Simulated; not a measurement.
ZnGeO₃ (R-3, No. 148, 10 atoms in the cell; start mp-8285), treated with r²SCAN (PAW).

Output (set-up and result lines):

```
Crystal: 10 atoms, lattice volume = 99.078 Å³
Basis set: ecut = 560 eV, 2981 PW (Γ), exchange–correlation on 135×135×135 points (27 copies of the dense FFT grid, shifted against one another)
Bands: 54, of which v1, the nominal top of the filled ones, is band 44 counted from 1 (43 counted from 0)
Symmetry: 6 space group operations
Space group: R-3 (ITA 148), of the structure as read, at distance tolerance 4.6e-5 Å
k-points: 90 of 512
Functional: x = r2scan, c = r2scan; τ floored in thin density (d = 2e-4 eV/Å³)
SCF iter   1: F=—  HF=-18670.447845 eV  |F-HF|=—  |Δ(HF+E_count)|=         —  Δρ=1.60e-2  dr2=1.23e-1  dr2_τ=3.94e-1
SCF iter   2: F=—  HF=-18670.625477 eV  |F-HF|=—  |Δ(HF+E_count)|=   1.78e-1  Δρ=6.31e-3  dr2=2.42e-2  dr2_τ=1.14e-3
  ...
SCF iter   9: F=—  HF=-18670.622681 eV  |F-HF|=—  |Δ(HF+E_count)|=   7.34e-9  Δρ=1.64e-6  dr2=2.87e-9  dr2_τ=2.11e-10
SCF iter  10: F=-18670.622681 eV  HF=-18670.622681 eV  |F-HF|=5.09e-11  |Δ(HF+E_count)|=  4.33e-10  Δρ=3.49e-7  dr2=1.18e-10  dr2_τ=5.25e-12
SCF 1 converged in 10 iterations: F = -18670.622681 eV  dr2 = 1.18e-10
SCF converged after 10 iterations
Free energy (F): -18670.622681 eV
Internal energy: -18670.622681 eV  (E = F + TS)
E sigma→0 (E₀):  -18670.622681 eV
Fermi energy:    10.088080 eV
--- Forces (eV/Å), atoms counted from 1 ---
  atom   1  Zn     0.00000000     0.00000000    -0.04402924
  atom   2  Zn     0.00000000    -0.00000000     0.04402924
  atom   3  Ge     0.00000000     0.00000000    -0.01707258
  atom   4  Ge    -0.00000000    -0.00000000     0.01707258
  atom   5  O      0.10249516     0.08581476     0.22184686
  atom   6  O     -0.10249516    -0.08581476    -0.22184686
  atom   7  O      0.02307018    -0.13167079     0.22184686
  atom   8  O     -0.02307018     0.13167079    -0.22184686
  atom   9  O     -0.12556534     0.04585603     0.22184686
  atom  10  O      0.12556534    -0.04585603    -0.22184686
--- Stress (GPa, compression-positive) ---
       -1.754106      -0.000000       0.000000
        0.000000      -1.754106      -0.000000
        0.000000      -0.000000      -1.487030
  P = ⅓ Tr σ = -1.6651 GPa (-16.651 kbar)
```

Problem. Write an input file that could have produced this run (the log leaves some choices open).

Solution. This is not unique; one that fits is 
Input:
```yaml
crystal:
  lattice:
    - [2.4908180361, 1.4380744636, 4.6100220295]
    - [-2.4908180361, 1.4380744636, 4.6100220295]
    - [0.0, -2.8761489273, 4.6100220295]
  atoms:
    - { symbol: Zn, position: [0.3680102323, 0.3680102323, 0.3680102323] }
    - { symbol: Zn, position: [0.6319897677, 0.6319897677, 0.6319897677] }
    - { symbol: Ge, position: [0.1561268494, 0.1561268494, 0.1561268494] }
    - { symbol: Ge, position: [0.8438731506, 0.8438731506, 0.8438731506] }
    - { symbol: O, position: [0.7839666571, 0.0462798531, 0.4390073944] }
    - { symbol: O, position: [0.2160333429, 0.9537201469, 0.5609926056] }
    - { symbol: O, position: [0.0462798531, 0.4390073944, 0.7839666571] }
    - { symbol: O, position: [0.9537201469, 0.5609926056, 0.2160333429] }
    - { symbol: O, position: [0.4390073944, 0.7839666571, 0.0462798531] }
    - { symbol: O, position: [0.5609926056, 0.2160333429, 0.9537201469] }
basis:
  ecutwfc: 560
  ecutrho_ratio: 4
  xc_grid: 3
kpoints:
  mp_grid: { grid: [8, 8, 8] }
  band_path:
    path:
      - [0.0, 0.0, 0.0]
      - [-0.083333, -0.083333, -0.083333]
      - [-0.166667, -0.166667, -0.166667]
      - [-0.25, -0.25, -0.25]
      - [-0.333333, -0.333333, -0.333333]
      - [-0.416667, -0.416667, -0.416667]
      - [-0.5, -0.5, -0.5]
      - [-0.5, -0.455257, -0.544743]
      - [-0.5, -0.410513, -0.589487]
      - [-0.5, -0.36577, -0.63423]
      - [-0.5, -0.321027, -0.678973]
      - [-0.5, -0.276283, -0.723717]
      - [-0.5, -0.23154, -0.76846]
      - [-0.23154, 0.23154, -0.5]
      - [-0.185232, 0.185232, -0.5]
      - [-0.138924, 0.138924, -0.5]
      - [-0.092616, 0.092616, -0.5]
      - [-0.046308, 0.046308, -0.5]
      - [0.0, 0.0, -0.5]
      - [0.0, 0.0, -0.428571]
      - [0.0, 0.0, -0.357143]
      - [0.0, 0.0, -0.285714]
      - [0.0, 0.0, -0.214286]
      - [0.0, 0.0, -0.142857]
      - [0.0, 0.0, -0.071429]
      - [0.0, 0.040641, -0.040641]
      - [0.0, 0.081282, -0.081282]
      - [0.0, 0.121923, -0.121923]
      - [0.0, 0.162564, -0.162564]
      - [0.0, 0.203206, -0.203206]
      - [0.0, 0.243847, -0.243847]
      - [0.0, 0.284488, -0.284488]
      - [0.0, 0.325129, -0.325129]
      - [0.0, 0.36577, -0.36577]
      - [-0.36577, 0.0, -0.63423]
      - [-0.432885, 0.0, -0.567115]
      - [-0.5, 0.0, -0.5]
      - [-0.4375, 0.0, -0.4375]
      - [-0.375, 0.0, -0.375]
      - [-0.3125, 0.0, -0.3125]
      - [-0.25, 0.0, -0.25]
      - [-0.1875, 0.0, -0.1875]
      - [-0.125, 0.0, -0.125]
      - [-0.0625, 0.0, -0.0625]
    npoints: 1
hamiltonian:
  xc: r2scan
  dispersion: none
  pseudopotentials: { kind: paw }
scf:
  occupations: { method: fermi_dirac, width: 0.01 }
  convergence: { dr2_threshold: 0.000000001 }
output:
  forces: true
  stress: true
  eigenvalues: true
  write_bands: true
```

The PAW data were made under PBE.

Note: cell and atoms aren't relaxed at this level (largest force component 0.22 eV/Å, pressure -1.7 GPa).

The result took roughly 70 core-seconds.

A start named mp-… is a Materials Project structure, which need not be a measured phase.
